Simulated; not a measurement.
## Point defects in SiC

Start from a 24-atom supercell of SiC in the wurtzite structure (space group P6_3mc, No. 186; a = 3.092 Å, c = 5.074 Å) at its relaxed geometry.

One neutral defect a cell, atoms relaxed at fixed cell.

All numbers come from PBE (plane waves to 420 eV, PAW, no SOC).

```json
[
 {"change": "perfect supercell", "energy gained by relaxation": "–", "gap of the supercell": "2.31 eV", "largest displacement of a host atom from its site in the perfect cell": "–", "pressure": "0.0 GPa"},
 {"change": "Sn on a Si site, symmetric start", "energy gained by relaxation": "2.15 eV", "gap of the supercell": "2.40 eV", "largest displacement of a host atom from its site in the perfect cell": "0.21 Å", "pressure": "8.7 GPa"},
 {"change": "C on a Si site (antisite), symmetric start", "energy gained by relaxation": "1.15 eV", "gap of the supercell": "2.16 eV", "largest displacement of a host atom from its site in the perfect cell": "0.22 Å", "pressure": "-8.2 GPa"},
 {"change": "W on a C site, symmetric start", "energy gained by relaxation": "12.23 eV", "gap of the supercell": "0.25 eV", "largest displacement of a host atom from its site in the perfect cell": "0.49 Å", "pressure": "11.1 GPa"}
]
```

For W on a C site, a magnetic state was not ruled out. In so small a cell the defect repeats every few ångströms: this is an ordered compound, not a dilute defect. Each defect started on the ideal lattice site, in a supercell that has no symmetry left once the defect is in (P1), so symmetry did not hold the atoms in place; other starting positions were not tried. With W present, leaving out spin-orbit coupling can change the band edges. Seeded moments were not kept for Sn on a Si site, C on a Si site (antisite) and W on a C site.

The program is a quantum-chemistry and plane-wave code.
